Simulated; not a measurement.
Effect of uniaxial strain ε_xx = −1.20 % on SnO

The reference is SnO (space group P4/nmm, No. 129; a = 3.8371 Å, c = 4.7588 Å; layered, stacked along the Cartesian z axis). Axes: x, y, z lie along a, b, c of the conventional cell.

One thing is altered: uniaxial strain ε_xx = −1.20 %, all other strain components held at zero, atoms relaxed at fixed cell.

All numbers come from PBE-D3(BJ) (PAW; 420 eV plane waves; no spin-orbit coupling). Settings: 12×12×10 k-points, 0.05 eV Fermi–Dirac smearing.

```csv
quantity,base,changed,shift
volume per atom,17.52 Å³,17.31 Å³,-0.21 Å³
energy relative to the base (free energy F),0 meV/atom,+0.7 meV/atom,+0.7 meV/atom
band gap,zero,zero,–
largest internal atomic displacement,–,0.011 Å,–
"stress (xx, yy, zz, yz, xz, xy; compression positive) (rough)",–,"(1.1, 1.0, 0.2, 0.0, 0.0, 0.0) GPa",–
```

Cost of the whole job for the changed cell (relaxation, final SCF and bands): very roughly 2.4 core-minutes.

Without a gap, meshes like the base's 12×12×10 leave anisotropic stresses uncertain by several tenths of a GPa, and small strain energies with them. Whether these cells are dynamically stable was not tested. All final runs are without spin polarisation. The zero or small gap of SnO can change with the level of theory.
